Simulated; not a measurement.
Levels about the gap of amorphous Ge45Se45 (90 atoms in a cell of 2439 Å³, 4.64 g/cm³; zone centre alone, so wide bands show as single levels with stretches between that a denser mesh fills), at the geometry that PBE relaxed, where it gives 1.1 GPa on a denser mesh. The participation number counts the atoms over which a state spreads; weights are charges in smoothed Voronoi cells. The levels come from a single point, so bond lengths are those of that geometry. Method of the levels: PBE, scalar-relativistic without spin-orbit coupling, PAW (unnamed code default set, large-core Se). Sampling: the zone centre alone; Fermi-Dirac width 0.05 eV; no spin polarisation.

Preparation: random packing, a CHGNet melt and quench, and a DFT relaxation. The hot cell started wider than the set density and was brought back towards it in steps. It is the lowest in DFT energy of 8 quenches. It is a model cell: composition and starting density were chosen by hand, and all elements were melted together. No dispersion term was used. Its density started from a set value of 4.64 and ended at 4.64 g/cm³. The simulated quench (nominally 30 K/ps over its main leg) is rapid and tends to freeze in more defects than a deposited or slowly cooled glass has. One small periodic cell is one sample of the glass; other quenches scatter about these values. The volume was held where the preparation left it and the shape relaxed, at a PBE pressure of 1.1 GPa. Stress components on the final sampling reach 1.1 GPa.

```csv
"E - E(highest filled), eV",filling,participation number,largest on,weight Se,weight Ge
-0.50,filled,47.6,"Se, 2 neighbours",0.64,0.36
-0.47,filled,37.6,"Se, 2 neighbours",0.67,0.33
-0.37,filled,39.1,"Se, 2 neighbours",0.67,0.33
-0.29,filled,41.2,"Se, 3 neighbours",0.67,0.33
-0.18,filled,53.0,"Se, 2 neighbours",0.59,0.41
-0.13,filled,32.4,"Se, 3 neighbours",0.53,0.47
0.00,filled,24.5,"Ge, 4 neighbours",0.49,0.51
0.61,empty,48.4,"Ge, 4 neighbours",0.44,0.56
0.80,empty,36.9,"Ge, 4 neighbours",0.49,0.51
0.90,empty,18.3,"Ge, 3 neighbours",0.37,0.63
0.92,empty,56.5,"Ge, 3 neighbours",0.40,0.60
0.99,empty,53.9,"Ge, 4 neighbours",0.42,0.58
1.06,empty,58.5,"Ge, 3 neighbours",0.41,0.59
1.11,empty,46.3,"Ge, 3 neighbours",0.41,0.59
```

Most localised among these is the empty level at +0.90 eV, on a Ge atom, which has 3 neighbours (Se 2.48 Å, Se 2.65 Å, Ge 2.79 Å).
